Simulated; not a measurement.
Troubleshooting the program: a failed run on RbMgCO3F (P1, 21 atoms in the cell). The aim is a self-consistent single point with DFT, LDA (PW92), plane waves, default PAW files made with PBE.

Cell that was meant: a = 9.0160 Å, b = 9.0160 Å, c = 3.9403 Å, α = 90.00°, β = 90.00°, γ = 120.00°.

Part of the input:

Input:
```yaml
    - { symbol: C, position_ang: [-0.006613, 5.203159, 2.007685] }
    - { symbol: C, position_ang: [4.529859, 2.589793, 1.974047] }
    - { symbol: C, position_ang: [0.022657, 0.016584, 1.933348] }
basis:
  ecutwfc: 65.0
kpoints:
  mp_grid: { grid: [2, 2, 4] }
hamiltonian:
  xc: lda
  pseudopotentials: { kind: paw }
scf:
  occupations: { method: fermi_dirac, width: 0.1 }
output:
  forces: true
  eigenvalues: true
```

Output (repeated stretches shortened):

```
SCF iter   1: F=—  HF=-21726.764194 eV  |F-HF|=—  |Δ(HF+E_count)|=         —  Δρ=9.92e-1  dr2=1.73e3  ethr=1.77e-3  ⟨swp⟩=1.0  Hψ=3934  notcnv=0
all-band conjugate gradients solve this SCF's bands
preconditioner: auto → LDOS
SCF iter   2: F=—  HF=-20354.332877 eV  |F-HF|=—  |Δ(HF+E_count)|=    1.37e3  Δρ=8.76e-2  dr2=2.65e1  ethr=1.77e-3  ⟨swp⟩=10.3  Hψ=5812  notcnv=0  defer=61
   [... lines left out ...]
SCF iter   8: F=—  HF=-20344.587078 eV  |F-HF|=—  |Δ(HF+E_count)|=   1.87e-5  Δρ=2.82e-5  dr2=8.06e-6  ethr=4.61e-8  ⟨swp⟩=2.1  Hψ=1579  notcnv=0  defer=144
SCF iter   9: F=—  HF=-20344.587076 eV  |F-HF|=—  |Δ(HF+E_count)|=   2.15e-6  Δρ=8.67e-6  dr2=5.12e-7  ethr=5.60e-9  ⟨swp⟩=2.0  Hψ=1454  notcnv=0  defer=144
SCF iter  10: F=-20344.587076 eV  HF=-20344.587076 eV  |F-HF|=2.78e-8  |Δ(HF+E_count)|=   1.74e-7  Δρ=2.18e-6  dr2=3.36e-8  ethr=6.94e-11  ⟨swp⟩=17.7  Hψ=6328  notcnv=0
Error: refused after 10 iterations: one_centre_occupation = 2.50e0 (threshold 2.00e0); read on the Mg atom at site 5 (counted from 0), in its partial waves of l = 1. The loop had accepted its state. The figure is how many electrons the atom's PAW partial-wave expansion lays in one spin orbital inside its sphere. Of a state that the partial waves describe, at an atom whose sphere does not reach far into another's, it is at most what a level can hold: about one, and more with the corrected tetrahedra; the threshold leaves room over one. Most likely the run has filled a ghost state, a level that the dataset's projectors bind and the atom lacks (a dataset that is sound under one [...]
```

**Question.** What is wrong, and how is it fixed?

**Answer.** The fault is a basis or grid far too coarse for these potentials. Far below the cutoff that the potentials were made for, the basis cannot represent the orbitals near the nuclei, and energies, forces and above all the stress go wrong. To fix it, restore the cutoff that the potentials need and check convergence. The run ended without a result after 10 iterations.

The sound input it was made from differs as follows (other fixes are possible):
```diff
-basis:
-  ecutwfc: 65.0
-  occupations: { method: fermi_dirac, width: 0.1 }
+  occupations: { method: fermi_dirac, width: 0.0073 Ry }
```

With that input, the run converged in 9 iterations: free energy E − TS (on the zero of these files) -23342.2356 eV; top of the valence band (on the code's own zero) 4.30 eV; gap on the k-point mesh 4.49 eV; pressure -2.33 GPa; largest force (vector length) 2.329 eV/Å (DFT, LDA (PW92), plane waves, default PAW files made with PBE).

On the sound input: the starting cell comes from a database of published, mostly measured structures (it also holds non-ambient and calculated ones), without a prior relaxation at this level. Its atoms were displaced at random from the sites of space group no. 189. Forces in this geometry exceed 1 eV/Å. The program's pressure includes its estimate of the finite-basis (Pulay) stress. Without the estimate this run gives -3.11 GPa.
